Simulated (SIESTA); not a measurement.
Short convergence ladders for MnO (R3m, 4 atoms in the cell)

```yaml
crystal:
  lattice:
    - [4.41780, 2.20890, 2.20890]
    - [2.20890, 4.41780, 2.20890]
    - [2.20890, 2.20890, 4.41780]
  atoms:
    - { symbol: Mn, position: [0.00327, 0.00327, 0.00327], spin: 5.0 }
    - { symbol: Mn, position: [0.50000, 0.50000, 0.50000], spin: -5.0 }
    - { symbol: O, position: [0.25000, 0.25000, 0.25000] }
    - { symbol: O, position: [0.75000, 0.75000, 0.75000] }
```
(The spins are starting values, not results.)

Base method: SIESTA with GGA PBE+U, numerical atomic orbitals DZP, PseudoDojo PBE standard norm-conserving potentials (rewritten from UPF to PSML).

Base settings: XC.functional = GGA; XC.authors = PBE; potentials = PseudoDojo PBE standard; PAO.BasisSize = DZP; PAO.EnergyShift = 0.01 Ry; MeshCutoff = 300 Ry; kgrid.MonkhorstPack = 4 4 4; OccupationFunction = FD; ElectronicTemperature = 10 meV; Spin = polarized.

Core times come from one kind of shared machine, to one figure; runs under 30 s give none.

**The k-point mesh**

The second cell is the first with its lattice scaled by 0.98.

Only quantities that move along the ladder and can be compared are tabulated.

| kgrid.MonkhorstPack | free energy less the last step's (meV/atom) | energy of the compressed cell less the first (meV/atom) | pressure (GPa) | largest difference of a force vector from the last step's (eV/Å) | gap on the mesh (eV) | core time / last (rough) |
|---|---|---|---|---|---|---|
| 2 2 2 | 160.30 | 58.27 | 8.67 | 0.066 | 1.790 | 0.2 |
| 4 4 4 | 3.64 | 56.31 | 8.23 | 0.001 | 1.847 | 0.2 |
| 5 5 5 | 0.84 | 56.24 | 8.22 | 0.000 | 1.895 | 0.3 |
| 7 7 7 | 0.06 | 56.21 | 8.22 | 0.000 | 1.873 | 0.3 |
| 9 9 9 | 0.01 | 56.21 | 8.22 | 0.000 | 1.863 | 0.3 |
| 10 10 10 | 0.00 | 56.21 | 8.22 | 0.000 | 1.849 | 0.7 |
| 12 12 12 | 0.00 | 56.21 | 8.22 | 0.000 | 1.849 | 1 |

Coarsest kgrid.MonkhorstPack that holds the energy of the compressed cell less the first within 0.5 meV/atom of the last step, with all finer ones: 4 4 4, at about 0.2 of the last step's time; the step before is off by 2.1 meV/atom.

Coarsest kgrid.MonkhorstPack that holds the forces within 0.02 eV/Å of the last step, with all finer ones: 4 4 4, at about 0.2 of the last step's time; the step before is off by 0.066 eV/Å.

The energy difference between the two cells stays within 1 meV/atom of the last step's from 4 4 4 on, the total only from 5 5 5 on: much of the error is common to both cells and cancels.

The gap on the mesh rises up to 5 5 5 and then falls to 1.849 eV; it depends on which k-points the mesh holds and settles later than the energy difference and the forces.

**The width of Fermi-Dirac smearing**

The mesh stays at the base's, so the ladder's end is converged at best in this setting alone.

Only quantities that move along the ladder and can be compared are tabulated; the gap is left out on so coarse a mesh.

```tsv
ElectronicTemperature	free energy less the last step's (meV/atom)	pressure (GPa)	largest difference of a force vector from the last step's (eV/Å)	core time / last (rough)
1000 meV	-272.34	7.69	0.110	1
500 meV	-12.93	8.41	0.013	1
200 meV	-0.13	8.25	0.000	1.0
100 meV	0.00	8.23	0.000	0.5
20 meV	0.00	8.23	0.000	1
```

Widest ElectronicTemperature that holds the pressure within 0.5 GPa of the last step, with all finer ones: 500 meV; the step before is off by 0.54 GPa.

Widest ElectronicTemperature that holds the forces within 0.01 eV/Å of the last step, with all finer ones: 200 meV; the step before is off by 0.013 eV/Å.

Widest ElectronicTemperature that holds the free energy within 1 meV/atom of the last step, with all finer ones: 200 meV; the step before is off by 13 meV/atom.

On the base run: the starting cell has typed, rounded lattice constants, without a prior relaxation at this level. Its lattice was rescaled by up to half a per cent. One atom was moved a little off its site on purpose. The magnetic order is the one reached from the typed start; others were not searched systematically. With U or open f shells several self-consistent states can exist. Values carry the incompleteness of an atom-centred basis. In the base run, with a pressure of about 8 GPa the cell is away from its equilibrium volume at this level.
